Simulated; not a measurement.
We consider cubic perovskite TlCdF₃, described by PBE0+SOC (PAW).

Numerical settings: plane-wave cutoff 460 eV, 6×6×6 k mesh, Fermi–Dirac smearing 0.01 eV, PAW data made under PBE.

Cell (measured lattice):

```cif
data_CdF3Tl
_chemical_formula_sum 'Tl1 Cd1 F3'
_space_group_name_H-M_alt 'P 1'
_space_group_IT_number 1
_cell_length_a 4.40000
_cell_length_b 4.40000
_cell_length_c 4.40000
_cell_angle_alpha 90.000
_cell_angle_beta 90.000
_cell_angle_gamma 90.000
loop_
_space_group_symop_operation_xyz
  'x, y, z'
loop_
_atom_site_label
_atom_site_type_symbol
_atom_site_fract_x
_atom_site_fract_y
_atom_site_fract_z
_atom_site_occupancy
Tl1 Tl 0.00000 0.00000 0.00000 1
Cd1 Cd 0.50000 0.50000 0.50000 1
F1 F 0.50000 0.00000 0.50000 1
F2 F 0.00000 0.50000 0.50000 1
F3 F 0.50000 0.50000 0.00000 1
```

Question: What does this level give for the band gap, smallest direct gap on the k points sampled and Γ–Γ gap?

Answer: 
band gap: 5.97 eV (on the SCF k mesh) (indirect)
smallest direct gap on the k points sampled: 6.06 eV
Γ–Γ gap: 9.68 eV

Note: cell and atoms aren't relaxed at this level (pressure 2.0 GPa).

The result took roughly 12 core-minutes.
